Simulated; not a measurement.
The reference is Bi₂Te₃ in the Bi2Te3 type structure (space group R-3m, No. 166; a = 4.387 Å, c = 30.286 Å (hexagonal axes)).

(Cell as relaxed with PBE-D3(BJ).)

Levels (PAW): PBE-D3(BJ) (420 eV, no spin-orbit coupling); r2SCAN+rVV10 (500 eV, without spin-orbit coupling).

Each level relaxes its own structure.

```csv
base,PBE-D3(BJ),r2SCAN+rVV10
volume per atom,33.65 Å³,34.99 Å³
lattice parameter a,4.387 Å,4.395 Å
band gap,0.26 eV,0.68 eV
```

Now apply this change: the layers are restacked (two layers a cell, second turned by 180° and not shifted, start P6_3/mmc; a/√3 is a third of the long diagonal of a hexagonal layer's cell, and shifts in brackets are in units of the in-plane vectors) and relaxed.

| quantity | PBE-D3(BJ) | r2SCAN+rVV10 |
|---|---|---|
| shift of the gap caused by the change | +0.40 eV | [?] |
| gap character (in this cell's own zone, which can be folded) | indirect, Γ–M (29 % along) → Γ | [?] |
| band gap | 0.67 eV | [?] |

What does r2SCAN+rVV10 give?


- shift of the gap caused by the change, r2SCAN+rVV10: +0.32 eV
- gap character (in this cell's own zone, which can be folded), r2SCAN+rVV10: indirect, Γ–M (29 % along) → Γ
- band gap, r2SCAN+rVV10: 1.00 eV

PBE-D3(BJ)'s shift of the gap caused by the change lies 0.08 eV above r2SCAN+rVV10's; PBE-D3(BJ)'s band gap lies 0.33 eV below r2SCAN+rVV10's; the two agree on the gap character. Neither level is exact; r2SCAN+rVV10 is the comparison here, not a measurement.

Spin-orbit coupling, missing from the scalar runs, can matter with Bi and Te. Whether these cells are dynamically stable was not tested. The zero or small gap of Bi2Te3 can change with the level of theory. Labels are those of the standard path for the cell's own space group.
